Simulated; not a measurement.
**MgCO3 (R-3c, No. 167)**

Method: PBE-D3(BJ) (plane waves, PAW).

Numerical settings: plane-wave cutoff 500 eV, scalar-relativistic PAW data made under PBE.

Cell (relaxed at this level):

MgCO$_{3}$ is modelled in the trigonal space group R-3c, hexagonal axes (No. 167), Pearson symbol hR10. Lattice parameters: a = b = 4.661 Å, c = 15.025 Å, α = β = 90.00°, γ = 120.00°. Mg on 6b sees 6 O at 2.111 Å (octahedral). C on 6a is coordinated by 3 O at 1.292 Å (trigonal planar). O on 18e has 1 C at 1.292 Å and 2 Mg at 2.111 Å (trigonal planar). (Neighbours: up to the widest gap in distance over summed covalent radii, below 1.35, at either atom; cation-cation and far metal-metal contacts left out.)
(The calculation used a cell of 10 atoms; values per cell refer to that cell.)

| Quantity | Result |
|---|---|
| volume per atom | 9.42 Å³/atom |
| equilibrium lattice constant a | 4.661 Å |
| lattice parameter c | 15.025 Å |

Computed values are for the static lattice.

The result took very roughly 2.2 core-minutes.
